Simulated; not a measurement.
## Zr: response to strain

Take Zr in the hcp (Mg type) structure (space group P6_3/mmc, No. 194; relaxed with 0.1 eV smearing) as the base.

```
CELL_PARAMETERS angstrom
      3.23041     0.00000     0.00000
     -1.61520     2.79762     0.00000
      0.00000     0.00000     5.17879
ATOMIC_POSITIONS crystal
  Zr 0.66667 0.33333 0.75000
  Zr 0.33333 0.66667 0.25000
```

Cartesian axes are those of the cell as printed.

Strains are applied to the cell and any free atomic positions relax; under biaxial strain the out-of-plane vector relaxes too.

The values are results of PBE/PAW, scalar-relativistic without spin-orbit coupling, not measurements.

Candidates:
(a) biaxial strain +1.00 %, plane normal [001], relaxed out of plane
(b) biaxial strain −0.50 %, plane normal [001], relaxed out of plane
(c) biaxial strain −1.00 %, plane normal [001], relaxed out of plane
(d) biaxial strain −1.50 %, plane normal [001], relaxed out of plane

Task: Order them by out-of-plane strain, lowest first.

Result: (a) biaxial strain +1.00 %, plane normal [001], relaxed out of plane (-0.79 %), (b) biaxial strain −0.50 %, plane normal [001], relaxed out of plane (+0.41 %), (c) biaxial strain −1.00 %, plane normal [001], relaxed out of plane (+0.84 %), (d) biaxial strain −1.50 %, plane normal [001], relaxed out of plane (+1.29 %)

Stability against distortions was not tested. All final runs are without spin polarisation.
